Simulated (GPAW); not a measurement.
Band structure of a sheet of TiSe₂ (3 atoms in the cell).

```xyz
3
Lattice="3.6160 0.0000 0.0000 -1.8080 3.1316 0.0000 0.0000 0.0000 16.9400" Properties=species:S:1:pos:R:3 pbc="T T T"
Ti     0.0636     0.0075     8.4216
Se     0.0676     2.0343     9.9496
Se     1.6768     1.0897     7.0388
```

Method: PBE, GPAW PAW datasets PBE (gpaw-data 1.0.1) (plane waves; GPAW).

Settings: mode = pw; ecut = 850 eV; xc = PBE; kpts = 6 6 1; mesh shift (steps) = 0 0 0; occupations.name = methfessel-paxton; occupations.width = 0.05 eV; occupations.order = 0; nbands = -9; symmetry.symmorphic = false; symmetry.tolerance = 0.0005; maxiter = 120; bandpath_npoints = 40.

The starting cell was generated: these elements placed on a structure prototype, without a prior relaxation; it need not be a known phase or ordering of this composition. Its atoms were displaced at random. Spin polarisation is off, so a magnetic state, if there is one, cannot be reached.

Levels in eV from the Fermi level, bands 9 to 16:
```
point      9     10     11     12    13    14    15    16
-----  -----  -----  -----  -----  ----  ----  ----  ----
Γ      -2.55  -1.15  -0.09  -0.03  0.47  0.65  1.00  3.24
M      -2.61  -2.35  -1.95  -1.36  0.03  1.07  1.39  3.24
K      -3.82  -2.60  -2.25  -2.06  0.79  1.30  1.37  2.67
```

No band crosses the Fermi level by more than 0.03 eV along this path.
